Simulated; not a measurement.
**Carrier properties of RbBr (Pm-3m)**

Given:

```
RbBr
1.0
    4.07295     0.00000     0.00000
    0.00000     4.07295     0.00000
    0.00000     0.00000     4.07295
Rb Br
1 1
Cartesian
  0.00000   0.00000   0.00000
  2.03647   2.03647   2.03647
```

All values below come from PBEsol, rigid bands (plane waves, PAW, scalar-relativistic). Cell: cell and atoms relaxed with PBEsol.

```
Quantity                                                                                                                                                      Result
---------------------------------------------------------------------------------------------------------------------------------------  ---------------------------
band gap                                                                                                                                                     4.04 eV
electron conductivity mass (300 K, dilute)                                                                                                                   0.31 mₑ
effective density of states N_c (300 K)                                                                                                                  4.3e18 cm⁻³
density-of-states mass, electrons                                                                                                                            0.31 mₑ
Seebeck coefficient, n-type 1e19 cm⁻³, 300 K                                                                                                               -159 μV/K
best n-type power factor at 300 K for τ = 10 fs (best axis; densities from 1e16 to 1e21 cm⁻³ tried, whether or not they can be reached)  2.2 μW/(cm·K²) at 1e19 cm⁻³
```

Rigid bands; masses and Seebeck coefficients take one relaxation time τ for all states and one kind of carrier; polarons and phonon drag are left out. Spin-orbit coupling is left out.

Computed structure, not matched to a measured one here, so possibly hypothetical: RbBr (Pm-3m).
